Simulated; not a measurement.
System: rock-salt LaN. Method: PBE+SOC (plane waves, PAW).

Run with plane-wave cutoff 520 eV, 12×12×12 k mesh, Fermi–Dirac smearing 0.01 eV, PAW data made under PBE.

Computed at the level's own relaxed cell.

**Question.** What does this level give for the equilibrium volume per atom, bulk modulus B0, equilibrium lattice constant a and pressure derivative B′ of the bulk modulus?

**Answer.** 
equilibrium volume per atom: 18.71 Å³/atom
bulk modulus B0: 121 GPa
equilibrium lattice constant a: 5.310 Å
pressure derivative B′ of the bulk modulus: 4.0

The run finds no gap.

The computed numbers hold no vibrational or temperature effects.
